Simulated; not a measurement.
The parent structure is NbN in the rock salt structure (space group Fm-3m, No. 225; relaxed with 0.1 eV smearing).

```
NbN
1.0
    0.00000     2.20610     2.20610
    2.20610     0.00000     2.20610
    2.20610     2.20610     0.00000
N Nb
1 1
Direct
  0.00000   0.00000   0.00000
  0.50000   0.50000   0.50000
```

Cartesian axes are those of the cell as printed.

Computed with r2SCAN (PAW, spin-orbit coupling left out), earlier PAW set.

One thing is altered: an isotropic linear strain of −1.63 %; the atoms relax in the strained cell.

Question: Predict the stress tensor and what it implies for the stiffness.

Answer: Stress of the strained cell less that of the base (GPa, compression positive):
```
   17.7     0.0     0.0
    0.0    17.7     0.0
    0.0     0.0    17.7
```

Then B = −ΔP/(ΔV/V₀) with ΔV/V₀ = -0.0481 gives secant stiffness values (nonlinear terms included at this strain): B ≈ 367 GPa.

As a check, the harmonic strain energy −½ V₀ Δσ:ε is 29 meV/atom; the computed energy rise is 27 meV/atom.

No phonon test of stability was made. The final runs are not spin-polarised.
